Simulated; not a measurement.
# Input and output of a self-consistent single point for Ba2HfS4 (I4/mmm, 7 atoms in the cell) (unnamed code)

Level of theory: PBEsol, PAW files made with PBE (plane waves; the unnamed code).

The input file:

Unnamed-code input:
```yaml
crystal:
  lattice:
    - [-2.44316500, 2.44316500, 7.82900900]
    - [2.44316500, -2.44316500, 7.82900900]
    - [2.44316500, 2.44316500, -7.82900900]
  atoms:
    - { symbol: Ba, position: [0.35780000, 0.35780000, 0.00000000] }
    - { symbol: Ba, position: [0.64220000, 0.64220000, 0.00000000] }
    - { symbol: Hf, position: [0.00000000, 0.00000000, 0.00000000] }
    - { symbol: S, position: [0.50000000, 0.00000000, 0.50000000] }
    - { symbol: S, position: [0.00000000, 0.50000000, 0.50000000] }
    - { symbol: S, position: [0.83864000, 0.83864000, 0.00000000] }
    - { symbol: S, position: [0.16136000, 0.16136000, 0.00000000] }
basis:
  ecutwfc: 420.0
kpoints:
  mp_grid: { grid: [5, 5, 5] }
hamiltonian:
  xc: pbesol
  pseudopotentials: { paw: { folder: ./paw }, kind: paw }
scf:
  occupations: { method: fixed }
output:
  forces: true
  eigenvalues: true
  stress: true
```

Log, with long lists cut:

```
basis.fft_grid_basis auto: the FFT boxes are laid along the combinations [[1, 0, 1], [0, 1, 1], [0, 0, 1]] of the cell's own vectors, 4.886, 4.886 and 8.558 Å …
Pseudopotentials: kind: paw
Pseudopotential: Ba, paw, valence charge 10
Pseudopotential: Hf, paw, valence charge 26
Pseudopotential: S, paw, valence charge 6
Crystal: 7 atoms, lattice volume = 186.927 Å³
Basis set: ecut = 420 eV, 3671 PW (Γ), FFT grids on a1+a3, a2+a3, a3, exchange–correlation on 72×72×120 points (8 copies of the dense FFT grid, shifted against one another)
Bands: 42, of which v1, the nominal top of the filled ones, is band 35 counted from 1 (34 counted from 0)
Symmetry: 16 space group operations
Space group: I4/mmm (ITA 139), of the structure as read, at distance tolerance 5.7e-5 Å
k-points: 18 of 125
PAW frozen core: Ba, regenerated for the run's functional, and the local potential with it
PAW frozen core: Hf, regenerated for the run's functional, and the local potential with it
PAW frozen core: S, regenerated for the run's functional, and the local potential with it
Initial density: superposition of atomic densities (chi_scale 0.1, normalization cell, long waves kept (reshape's long-wave potential 0.05 eV rms))
Initial wavefunctions: pseudopotential atomic-orbital guess
Eigensolver: davidson
Functional: x = pbesol(κ = 0.804, μ = 0.12345679012345678), c = pbesol(β = 0.046)
SCF iter   1: F=—  HF=-30878.363336 eV  |F-HF|=—  |Δ(HF+E_count)|=         —  Δρ=2.82e-2  dr2=1.81e0  ethr=3.10e-3  ⟨swp⟩=5.1  Hψ=2667  notcnv=0  defer=70
all-band conjugate gradients solve this SCF's bands
preconditioner: auto → Resta (q_TF=auto, 2.316 Å⁻¹)
SCF iter   2: F=—  HF=-30877.895410 eV  |F-HF|=—  |Δ(HF+E_count)|=   4.68e-1  Δρ=1.43e-2  dr2=4.87e-1  ethr=2.58e-3  ⟨swp⟩=3.3  Hψ=1514  notcnv=0  defer=81
SCF iter   3: F=—  HF=-30877.782766 eV  |F-HF|=—  |Δ(HF+E_count)|=   1.13e-1  Δρ=4.50e-3  dr2=5.52e-2  ethr=6.95e-4  ⟨swp⟩=3.2  Hψ=1438  notcnv=0  defer=84
SCF iter   4: F=—  HF=-30877.759898 eV  |F-HF|=—  |Δ(HF+E_count)|=   2.29e-2  Δρ=2.37e-3  dr2=1.28e-2  ethr=7.89e-5  ⟨swp⟩=3.0  Hψ=1439  notcnv=0  defer=87
SCF iter   5: F=—  HF=-30877.760501 eV  |F-HF|=—  |Δ(HF+E_count)|=   6.03e-4  Δρ=7.78e-4  dr2=1.97e-3  ethr=1.82e-5  ⟨swp⟩=2.5  Hψ=1348  notcnv=0  defer=87
SCF iter   6: F=—  HF=-30877.761697 eV  |F-HF|=—  |Δ(HF+E_count)|=   1.20e-3  Δρ=1.79e-4  dr2=1.45e-4  ethr=2.82e-6  ⟨swp⟩=2.8  Hψ=1328  notcnv=0  defer=87
SCF iter   7: F=—  HF=-30877.761823 eV  |F-HF|=—  |Δ(HF+E_count)|=   1.26e-4  Δρ=6.82e-5  dr2=2.02e-5  ethr=2.07e-7  ⟨swp⟩=2.0  Hψ=1316  notcnv=0  defer=83
SCF iter   8: F=—  HF=-30877.761933 eV  |F-HF|=—  |Δ(HF+E_count)|=   1.10e-4  Δρ=1.97e-5  dr2=8.75e-7  ethr=2.89e-8  ⟨swp⟩=2.2  Hψ=1065  notcnv=0  defer=67
SCF iter   9: F=—  HF=-30877.761934 eV  |F-HF|=—  |Δ(HF+E_count)|=   8.63e-7  Δρ=7.47e-6  dr2=1.51e-7  ethr=1.25e-9  ⟨swp⟩=2.0  Hψ=1347  notcnv=0  defer=68
SCF iter  10: F=-30877.761934 eV  HF=-30877.761934 eV  |F-HF|=8.15e-9  |Δ(HF+E_count)|=   7.52e-8  Δρ=2.63e-6  dr2=1.95e-8  ethr=1.43e-10  ⟨swp⟩=15.0  Hψ=4618  notcnv=0
SCF 1 converged in 10 iterations: F = -30877.761934 eV  dr2 = 1.95e-8
SCF converged after 10 iterations
Free energy (F): -30877.761934 eV
Harris-Foulkes:  -30877.761934 eV  (|F-HF|=8.15e-9)
Internal energy: -30877.761934 eV  (E = F + TS)
E sigma→0 (E₀):  -30877.761934 eV
Fermi energy:    7.488156 eV
--- Per-component energies (eV) ---
  E_band       = -320.683513
  E_kinetic    = 1151.030789
  E_local      = -11572.955465  (includes V_loc(G=0)·N_el)
  E_nonlocal   = 394.593326
  E_hartree    = 5369.950126
  E_xc         = -1012.540773
  E_vxc        = -844.950204  (∫ρ·V_xc dr)
  E_paw        = -20166.885348  (= ΣΔE_a)
  E_vpaw       = -188.299099  (= ΣTr[D̂ρ^β])
  E_aug_tail   = 0.000081  (compensation charges beyond the density's cutoff)
  E_ewald      = -5042.756399
  E_core_change = 1.801729  (= ΣΔE_core)
  E_smearing   = -0.000000  (= −TS)
  E_closure    = 0.000000  (closes the sum)
  Σ components = -30877.761934   (vs F -30877.761934, Δ=0.00e0)
--- Forces (eV/Å), atoms counted from 1 ---
  atom   1  Ba     0.00000000     0.00000000     0.05302934
  atom   2  Ba     0.00000000     0.00000000    -0.05302934
  atom   3  Hf     0.00000000     0.00000000     0.00000000
  atom   4  S      0.00000000     0.00000000    -0.00000000
  atom   5  S     -0.00000000     0.00000000    -0.00000000
  atom   6  S      0.00000000    -0.00000000    -0.27337855
  atom   7  S      0.00000000     0.00000000     0.27337855
  max |Σ_I F_I| component: 9.22e-19 eV/Å
--- Stress (GPa, compression-positive) ---
        0.183272       0.000000       0.000000
        0.000000       0.183272       0.000000
        0.000000       0.000000      -0.047189
  P = ⅓ Tr σ = 0.1065 GPa (1.065 kbar)
  The stress holds the Pulay correction. Without it, at fixed plane waves, as pw.x and ABINIT print it: P = 0.0776 GPa
--- Band table (eV; the first three rows and the last of 18) ---
  k-point 0: bands = ["-54.0304", "-22.7844", "-22.7844", "-22.6167", "-18.9592", "-18.9364", "-5.5308", "-4.2691", "-4.2562", "-4.1358", "-4.1358", "-4.1183", "-4.1183", "-4.0598", "-3.9658", "-3.9658", "-3.9479", "-3.9453", "-3.9405", "-3.9243", [...]
  k-point 1: bands = ["-54.0304", "-22.7897", "-22.7896", "-22.6163", "-18.9528", "-18.9351", "-5.2810", "-4.6135", "-4.5000", "-4.4444", "-4.1912", "-4.0908", "-4.0035", "-3.9765", "-3.9436", "-3.9393", "-3.9389", "-3.9311", "-3.9270", "-3.6326", [...]
  k-point 2: bands = ["-54.0304", "-22.7981", "-22.7980", "-22.6157", "-18.9430", "-18.9330", "-4.8725", "-4.7306", "-4.5575", "-4.3957", "-4.2781", "-4.1554", "-4.0068", "-4.0027", "-3.9447", "-3.9376", "-3.9362", "-3.9321", "-3.9318", "-3.2964", [...]
  k-point 17: bands = ["-54.0304", "-22.7898", "-22.7842", "-22.6165", "-18.9459", "-18.9458", "-5.5010", "-4.5052", "-4.4490", "-4.1593", "-4.1443", "-4.0781", "-4.0189", "-3.9666", "-3.9432", "-3.9397", "-3.9314", "-3.9308", "-3.9242", "-3.8120", [...]
```

The run converged in 10 iterations.

The starting cell comes from a database of computed structures (which also holds hypothetical and non-ambient phases and stackings), without a prior relaxation at this level. Its lattice was rescaled by a random factor within 2.5 % of one. Spin-orbit coupling is off. The unnamed code's pressure includes its estimate of the finite-basis (Pulay) stress.
